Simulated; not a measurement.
**bcc Mo: the defect Mo vacancy + Au on the Mo site (V_Mo+Au_Mo)**

Calculation: PBE, PAW (plane waves to 420 eV). Set-up: 54-site cell; 4×4×4 shifted k-points; start: the Mo site; Mo 2.74 Å away; no spin–orbit coupling; finite-size errors of tenths of an eV; the relaxation kept the symmetry of the starting site; relaxed from one start, so a lower configuration may exist.

Closest neighbours only (the rest of the bcc shell lies farther out) after relaxation, in Å: of the emptied site: Au 2.40; of the Au atom: Mo 2.73, Mo 2.73, Mo 2.73.

Formation energies E_f are those of the neutral cell. Chemical conditions: host crystal and elements as references (Δμ(Mo) = 0.00 eV, Δμ(Au) = 0.00 eV; Au taken from its element, since no compound that bounds it was computed at this level; only phases computed here count, gases as isolated molecules at 0 K). Reference phases: Au: fcc Au, Mo: bcc Mo.

The name describes the start; the neighbours show where the atoms ended.

```tsv
charge	moment (μB)	point group	largest move off a lattice site (Å)	E_f, host crystal and elements as references (eV)
0	not spin-polarised	C3v	0.34	3.50
```

Point groups are those of the whole cell at tolerances of 0.03 and 0.1 Å ("near" where only the looser one holds); none is given for unsettled states.

All states together cost very roughly 40 core-minutes.
